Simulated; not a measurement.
Starting geometry of a relaxation of a model of amorphous indium oxide (In24O35), as a machine-learned potential (CHGNet) left it. It is a model cell: composition and starting density were chosen by hand, and all elements were melted together. Formal charges leave 2 electrons over.

```
In24O35
1.0
    9.59638     0.00000     0.00000
    0.00000     9.59638     0.00000
    0.00000     0.00000     9.59638
In O
24 35
Cartesian
  3.62828   2.72035   5.94341
  6.84491   9.50741   1.67225
  1.00008   3.84211   7.55063
  0.21962   2.18480   3.50602
  2.36464   4.14154   1.06442
  8.74786   5.22112   2.55692
  5.44196   4.31771   3.01748
  6.75051   6.13714   9.24599
  7.83226   0.03954   5.12950
  2.32162   5.64536   4.27146
  8.58062   2.95032   0.20348
  7.27058   3.54653   6.31271
  9.14062   6.89137   6.30248
  2.08753   0.90244   9.30297
  5.20370   2.82329   9.10113
  3.38752   5.87613   7.93893
  4.21139   7.60681   1.75504
  0.80343   8.64458   2.75530
  3.46840   1.16944   2.71470
  0.75569   6.94095   9.45462
  5.59858   6.76879   5.44207
  8.53680   9.53359   8.31459
  4.86187   0.10158   7.43692
  2.02231   8.89430   5.91449
  5.15020   9.42642   2.86306
  2.88590   6.25626   0.50037
  6.80760   5.41977   1.73401
  5.90485   7.91235   0.53835
  1.16100   7.34626   4.56907
  1.65063   6.98684   7.44083
  4.45851   3.53814   1.33685
  5.42365   2.38587   6.97454
  0.53651   9.09444   0.02187
  8.55122   0.16429   3.01674
  9.58988   6.94250   1.85182
  2.60554   4.60064   6.06350
  6.18485   4.73470   4.95477
  7.51779   7.48280   4.95576
  0.28886   1.98409   8.38583
  7.04243   3.96881   8.63389
  4.11075   8.25268   6.01463
  8.40632   3.14594   2.28334
  9.53693   9.06139   6.41600
  1.68782   0.68815   4.08510
  5.39790   6.11281   7.53413
  4.26908   0.88489   9.32878
  4.05526   2.82771   3.93229
  1.18273   4.38693   3.06392
  2.62567   8.97818   1.72096
  9.09773   4.75920   6.40659
  3.04689   3.77631   8.49674
  0.46578   4.63398   9.57277
  2.78910   1.01082   6.99620
  6.86339   9.47929   7.03005
  7.30181   1.19794   0.09706
  4.23491   6.21747   3.49615
  8.38722   2.10242   5.17947
  8.41832   7.13770   8.37990
  1.82938   2.09407   1.54236
```

Method: PBE, scalar-relativistic without spin-orbit coupling (plane waves to 420 eV, PAW). Sampling: the zone centre alone; Fermi-Dirac width 0.02 eV; no spin polarisation. The cell is held.

Bonds are counted up to In-In 3.12 Å, In-O 2.56 Å, O-O 1.58 Å. Two cations that share two anions don't count as bonded, nor two that share one unless they lie closer than In-In 3.04 Å.

Q: What does the relaxation do?

A: The energy falls by 21 meV/atom in 26 steps, and the largest force component goes from 0.26 to 0.018 eV/Å. The run converged. A later point on a denser mesh shows stress components of up to 3.8 GPa. Mean coordination at one set of cut-offs (metal atoms count anions alone where O, N, F or Cl are present): In 5.08 to 5.12, O 3.49 to 3.51.

Q: Which 6 atoms move most, and how (Å, apart from the cell's own change and a common shift)?

A: 
```
atom     dx     dy     dz
----  -----  -----  -----
O28   -0.87  -0.44  -0.85
O33    0.63  -0.12  -0.84
In2    0.75  -0.58   0.29
O55    0.72  -0.43   0.38
O47    0.60  -0.50  -0.26
O36   -0.37  -0.63  -0.35
```
